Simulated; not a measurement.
Structure of amorphous Si$_{24}$O$_{49}$Sr (periodic cell):

```xyz
74
Lattice="10.0688 -0.1021 0.1372 -0.1021 10.7146 -0.2065 0.1372 -0.2065 10.4045" Properties=species:S:1:pos:R:3 pbc="T T T"
Si     4.1585     8.6340     9.3237
Si     7.0439     8.9190     8.4537
Si     9.9830     8.1529     8.8814
Si     0.2869     1.7443     5.7976
Si     8.2449     5.1515     5.8428
Si     3.2877     8.0984     6.5588
Si     6.2693     7.4859     5.8656
Si     0.6315     6.7558     6.3138
Si     6.7544     4.0731     3.5194
Si     1.7313     6.4643     2.7024
Si     9.0633     3.1995     8.2197
Si     3.1412     0.5812     6.3949
Si     0.9419     5.3688     8.8364
Si     3.1180     2.5027     1.5684
Si     7.5682     1.5359     2.2153
Si     4.3182     2.3240     4.2326
Si     6.6920     7.1020     2.8857
Si     4.1477     7.5358     1.4331
Si     2.9584     5.2208     0.3490
Si     6.9425     1.2093     9.5766
Si     9.4209     8.3027     2.4765
Si     3.9598     1.0597     9.2740
Si     1.6636     3.6034     3.8485
Si     8.6216     0.1926     3.9164
O      7.2500     1.0231     0.7110
O      6.9194     8.5990     6.8547
O      3.6747     3.8959     0.9833
O      9.8218     9.1072     1.1936
O      7.0411     0.5861     3.4812
O      4.2664     1.1183     5.3180
O      4.1465     1.8177     2.6458
O      8.9571     9.3704     3.6789
O     10.0169     2.1091     7.4549
O      3.5280     8.7125     0.4788
O      2.8393     1.5813     0.2085
O      8.3833     4.1795     7.1365
O      9.5541     6.0444     5.4568
O      2.0358     7.4063     5.7594
O      4.6527     7.4192     6.0049
O      5.6418     7.8873     1.9176
O      0.4843     3.0216     4.7903
O      1.0893     5.4671     7.2178
O      5.7418     8.2537     9.1971
O      1.6411     0.8465     5.8125
O      5.6448     3.2298     4.3581
O      7.1116    -0.1468     8.7199
O      3.2916     1.4175     7.8265
O      2.4227     4.8041     9.3018
O      3.2944     9.7069     6.2951
O      0.5869     7.5384     2.9918
O      6.9088     6.0194     6.1826
O      9.9424     4.0454     9.3040
O      5.4050     1.7858     9.5225
O      0.8008     9.5582     8.8931
O      4.0770    10.2082     9.0308
O      1.6824     5.7350     1.2361
O      8.0163     4.2529     4.5062
O      7.2143     3.1154     2.2668
O      9.1643     1.1486     2.5972
O      4.1925     6.2686     0.3885
O      6.6123     7.8515     4.3261
O      6.2332     5.5162     2.9797
O      7.9491     2.3695     9.0674
O      0.4392     6.8025     9.4261
O      1.5663     5.2094     3.7327
O      1.7029     2.7876     2.3752
O      3.0819     3.3156     4.5755
O      3.2720     7.8430     8.1946
O      3.2034     7.2080     2.7330
O      8.3574     8.3535     9.1957
O      9.0851     0.8073     5.3434
O      8.1881     7.2185     2.2990
O      9.9198     7.7893     7.2680
Sr     0.4177     0.4913     0.3763
```

All values below come from PBE, scalar-relativistic without spin-orbit coupling (plane waves to 420 eV, PAW).

The cell was made by melting and quenching with the CHGNet potential and then relaxed with DFT. O atoms were pushed apart under 1.9 Å during the dynamics, to hinder bonds among them. The hot cell started wider than the set density and was brought back towards it in steps. It is the lowest in DFT energy of 2 quenches. It is a model cell: composition and starting density were chosen by hand, and all elements were melted together. No dispersion term was used. Its density started from a set value of 2.29 and ended at 2.29 g/cm³. The simulated quench (nominally 400 K/ps over its main leg) is rapid and tends to freeze in more defects than a deposited or slowly cooled glass has. Values belong to this one cell and scatter from quench to quench. The volume was held where the preparation left it and the shape relaxed, at a PBE pressure of 1.4 GPa. Stress components on the final sampling reach 1.4 GPa.

Neighbours within Si-Si 2.60 Å, Si-O 1.90 Å, Si-Sr 3.31 Å, O-O 1.58 Å, O-Sr 3.13 Å, Sr-Sr 4.18 Å count as bonded. Two cations that share two anions don't count as bonded, nor two that share one unless they lie closer than Si-Si 2.38 Å, Si-Sr 3.22 Å, Sr-Sr 4.07 Å.

Q: Give the coordination numbers, mean bond lengths and angles.

A: 
- Mean coordination of Si by anions = 4.00 (24 with 4)
- Mean coordination of O = 2.04 (47 with 2, 2 with 3)
- Mean coordination of Sr by anions = 4.00 (1 with 4)
- Mean Si-O bond = 1.634 Å (spread 0.024 Å, 96 counted)
- Mean O-Sr bond = 2.435 Å (spread 0.189 Å, 4 counted)
- Bond angle at Si = mean 109.4°, spread 4.8°
- Bond angle at O = mean 133.6°, spread 14.8°
- Bond angle at Sr = mean 107.0°, spread 26.7°

Q: Which atoms depart from the most common coordination of their element?

A: O35 has 3 (Si14 1.67 Å, Si22 1.69 Å, Sr74 2.66 Å); O59 has 3 (Si15 1.69 Å, Si24 1.72 Å, Sr74 2.58 Å).

Q: List the pairs of like atoms that count as bonded by the rules above.

A: There are none by these rules.

Q: What Bader charges do the atoms carry, from a run on the zone centre alone?

A: Means (range): Si +3.28 e (+3.25 to +3.29), O -1.64 e (-1.67 to -1.56), Sr +1.64 e (+1.64 to +1.64).
| atom | charge (e) |
|---|---|
| Si1 | +3.29 |
| Si2 | +3.28 |
| Si3 | +3.25 |
| Si4 | +3.29 |
| Si5 | +3.29 |
| Si6 | +3.29 |
| Si7 | +3.29 |
| Si8 | +3.28 |
| Si9 | +3.29 |
| Si10 | +3.29 |
| Si11 | +3.29 |
| Si12 | +3.29 |
| Si13 | +3.27 |
| Si14 | +3.26 |
| Si15 | +3.25 |
| Si16 | +3.28 |
| Si17 | +3.28 |
| Si18 | +3.27 |
| Si19 | +3.27 |
| Si20 | +3.29 |
| Si21 | +3.27 |
| Si22 | +3.28 |
| Si23 | +3.28 |
| Si24 | +3.25 |
| O25 | -1.65 |
| O26 | -1.64 |
| O27 | -1.65 |
| O28 | -1.56 |
| O29 | -1.61 |
| O30 | -1.63 |
| O31 | -1.64 |
| O32 | -1.64 |
| O33 | -1.65 |
| O34 | -1.64 |
| O35 | -1.64 |
| O36 | -1.65 |
| O37 | -1.63 |
| O38 | -1.63 |
| O39 | -1.64 |
| O40 | -1.64 |
| O41 | -1.64 |
| O42 | -1.65 |
| O43 | -1.64 |
| O44 | -1.65 |
| O45 | -1.64 |
| O46 | -1.65 |
| O47 | -1.63 |
| O48 | -1.63 |
| O49 | -1.65 |
| O50 | -1.64 |
| O51 | -1.65 |
| O52 | -1.64 |
| O53 | -1.64 |
| O54 | -1.56 |
| O55 | -1.67 |
| O56 | -1.65 |
| O57 | -1.64 |
| O58 | -1.64 |
| O59 | -1.64 |
| O60 | -1.64 |
| O61 | -1.65 |
| O62 | -1.65 |
| O63 | -1.65 |
| O64 | -1.64 |
| O65 | -1.64 |
| O66 | -1.65 |
| O67 | -1.65 |
| O68 | -1.64 |
| O69 | -1.64 |
| O70 | -1.64 |
| O71 | -1.64 |
| O72 | -1.64 |
| O73 | -1.65 |
| Sr74 | +1.64 |
